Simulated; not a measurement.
## Amorphous Ti₂₀O₄₃W

A CHGNet melt-quench gave the starting glass, which DFT then relaxed. O atoms were pushed apart under 1.9 Å during the dynamics, to hinder bonds among them. The hot cell started wider than the set density and was brought back towards it in steps. It is the lowest in DFT energy of 2 quenches. It is a model cell: composition and starting density were chosen by hand, and all elements were melted together. No dispersion term was used.

Methods: PBE, scalar-relativistic without spin-orbit coupling; r2SCAN, scalar-relativistic without spin-orbit coupling; HSE06, scalar-relativistic without spin-orbit coupling. Geometry, pressure, stress and energy are those of the PBE run. Its sampling: a 2×2×2 Γ-centred mesh; Fermi-Dirac width 0.02 eV; no spin polarisation. Other functionals are single points at the zone centre (r2SCAN at 500 eV; exact exchange cut at the cell's faces), free to take moments where seeds were set. At PBE the levels at both edges of the gap are localised (band-tail or defect states), and the nearest spread-out levels lie 2.9 eV apart at the zone centre.

- Number of atoms in the cell = 64
- Density (volume relaxed, without dispersion) = 3.57 g/cm^3
- Volume per atom = 13.31 Å³
- Pressure on a 2×2×2 Γ-centred mesh = 0.03 GPa
- Largest force and stress component on that mesh (the relaxation ran on the zone centre alone) = 0.11 eV/Å and 0.1 GPa
- Energy relative to anatase TiO2 + WO3 (P4/nmm) (lowest mix at this level among the phases computed, not always the ambient ones) = 12.8 kJ/mol of atoms
- Gap between localised states on a 2×2×2 Γ-centred mesh (PBE) = 2.58 eV
- Gap between localised states at the zone centre (PBE) = 2.60 eV
- Gap between localised states at the zone centre (r2SCAN) = 2.94 eV
- Gap between localised states at the zone centre (HSE06) = 4.14 eV

Bonds are counted up to Ti-Ti 3.12 Å, Ti-O 2.44 Å, Ti-W 3.08 Å, O-O 1.58 Å, O-W 2.51 Å, W-W 3.04 Å. Two cations that share two anions don't count as bonded, nor two that share one unless they lie closer than Ti-Ti 3.04 Å, Ti-W 3.00 Å, W-W 2.95 Å.

| Property | Result |
|---|---|
| Mean coordination of Ti by anions | 5.15 (3 with 4, 11 with 5, 6 with 6); 2 close contacts or bonds to cations besides |
| Mean coordination of O | 2.51 (22 with 2, 20 with 3, 1 with 4) |
| Mean coordination of W by anions | 5.00 (1 with 5) |
| Mean Ti-O bond | 1.945 Å (spread 0.132 Å, 103 counted) |
| Mean O-W bond | 1.876 Å (spread 0.083 Å, 5 counted) |

Its density started from a set value of 3.83 g/cm³. Cooling (nominally 240 K/ps over its main leg) ran many orders faster than in experiment, which tends to leave more defects and strain. Values belong to this one cell and scatter from quench to quench. Volume and shape were free in the relaxation.
